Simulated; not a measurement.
Band offsets of MgSe less InP at a (10-10) junction, both in the wurtzite type (InP and MgSe held in this type, which need not be the stable form) on the lattice of InP, plain interfaces, from a 4/4 superlattice relaxed at PBE. Every level ran on that geometry; hybrids on coarser meshes.

Methods: PBE (plane waves to 420 eV, PAW); r2SCAN (plane waves to 500 eV, PAW); HSE06 (plane waves to 420 eV, PAW); HSE06 with spin-orbit coupling (plane waves to 420 eV, PAW). Geometries and values that name no level are of the first. Values not marked SOC have no spin–orbit coupling; PBE gaps are too small against experiment. Its k-point mesh 6×4×1, Fermi–Dirac width 0.01 eV. HSE06 ran on meshes of its own (5×3×3, 4×3×1, 4×3×3); its edges and gaps are taken over the mesh and over extra points off it, mostly where PBE has its edges.

```
level      valence offset (eV)  conduction offset (eV)  alignment
---------  -------------------  ----------------------  ---------
PBE                      -1.21                       –          –
r2SCAN                   -1.33                   +1.00     type I
HSE06+SOC                  [?]                     [?]        [?]
```

Problem. Some entries are withheld; supply them.

Solution. 
- HSE06+SOC, valence offset (eV): -1.34
- HSE06+SOC, conduction offset (eV): +0.86
- HSE06+SOC, alignment: type I

Against the last row, PBE's valence offset differs by +0.13 eV (PBE less that row).
